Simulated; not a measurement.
A structure of SnSe2 on SnSe2 (SnSe2 octahedral (1T); facing atoms over hollows or bridges) off equilibrium:

```
CELL_PARAMETERS angstrom
      3.82388     0.00000     0.00000
     -1.91194     3.31158     0.00000
      0.00000     0.00000    27.66000
ATOMIC_POSITIONS crystal
  Se 0.66667 0.33333 0.32538
  Sn 0.00000 0.00000 0.38286
  Se 0.33333 0.66667 0.44035
  Se 0.50000 0.66667 0.55965
  Sn 0.16667 0.00000 0.61714
  Se 0.83333 0.33333 0.67462
```

All values below come from PBE+D3(BJ) (plane waves to 420 eV, PAW). Spin–orbit coupling is left out. Its k-point mesh 9×9×1, Fermi–Dirac width 0.01 eV. A dipole correction is on.

Task: What forces act on the atoms (eV/Å, in the order given)?

Result: 
```tsv
atom	Fx	Fy	Fz
Se1	0.001	-0.005	-0.121
Sn2	0.027	-0.003	-0.032
Se3	-0.131	0.008	-0.043
Se4	0.131	0.008	0.042
Sn5	-0.027	-0.003	0.033
Se6	-0.001	-0.005	0.120
```
